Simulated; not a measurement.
Start of a relaxation of Au-slab on WC-type WC(0001), W-ended-slab (a run towards one local minimum of the spacing) (layers strained to one cell):

```
CELL_PARAMETERS angstrom
      2.86725     0.00000     0.00000
     -1.43363     2.48311     0.00000
      0.00000     0.00000    36.30300
ATOMIC_POSITIONS crystal
  W  0.33333 0.66667 0.24791
  C  0.66667 0.33333 0.28703
  W  0.33333 0.66667 0.32614
  C  0.66667 0.33333 0.36526
  W  0.33333 0.66667 0.40437
  C  0.66667 0.33333 0.44349
  W  0.33333 0.66667 0.48260
  Au 0.33333 0.66667 0.55648
  Au 0.00000 0.00000 0.62169
  Au 0.66667 0.33333 0.68689
  Au 0.33333 0.66667 0.75210
```

Method: PBE+D3(BJ) (plane waves to 420 eV, PAW). No spin–orbit coupling. Its k-point mesh 18×18×1, Fermi–Dirac width 0.05 eV. A dipole correction is on.

Held fixed: the whole cell; x and y of atoms 10, 11 are held; free forces relaxed under 0.012 eV/Å.

Task: What does it relax into, and how much energy is released?

Result: The energy falls by 0.071 eV, and the end has space group P3m1, which the start had and the run cannot lower; the largest move of an atom within the cell is 0.208 Å (Au11).

```
CELL_PARAMETERS angstrom
      2.86725     0.00000     0.00000
     -1.43363     2.48311     0.00000
      0.00000     0.00000    36.30300
ATOMIC_POSITIONS crystal
  W  0.33333 0.66667 0.24720
  C  0.66667 0.33333 0.28488
  W  0.33333 0.66667 0.32460
  C  0.66667 0.33333 0.36375
  W  0.33333 0.66667 0.40308
  C  0.66667 0.33333 0.44267
  W  0.33333 0.66667 0.48083
  Au 0.33333 0.66667 0.55545
  Au 0.00000 0.00000 0.62363
  Au 0.66667 0.33333 0.69005
  Au 0.33333 0.66667 0.75782
```
